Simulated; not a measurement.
Structures of equal composition on the (000-1) surface of wurtzite AlN (N plane on top): 2x2 Mg adatom at H3; 2x2 Mg adatom at T4. The slabs share one bottom face, and each structure is named by its start. These are constructed structures in small cells; real faces may alloy, dewet or reconstruct in larger ones, and not all known structures of the face are among them. Slabs of about 13 Å with all that they carry, Fermi-Dirac smearing of 0.025 eV. Bottom of the slabs: H caps. Relaxed from the named starts with such symmetry as they have, on meshes of like density; energies extrapolated to zero smearing; no spin-orbit coupling, no U. Spin-polarised runs, if any, are marked in brackets, and their order is one that fits the cell; the others ran without spin. Where a second, spin-polarised start was run, the lower counts.

Host crystal: wurtzite AlN, with a band gap (PBE, scalar-relativistic without spin-orbit coupling).

Calculation: r2SCAN, at the PBE geometry (plane waves to 500 eV, PAW).

Question: Put the candidates in order of energy per 1x1 cell, lowest first, for r2SCAN, at the PBE geometry.

Answer: 2x2 Mg adatom at H3 (0.000 eV [spin, 1.0 μB a cell], no gap over 0.04 eV on the mesh), 2x2 Mg adatom at T4 (0.276 eV (3 Mg–N bonds formed) [spin, 1.0 μB a cell], no gap over 0.04 eV on the mesh)
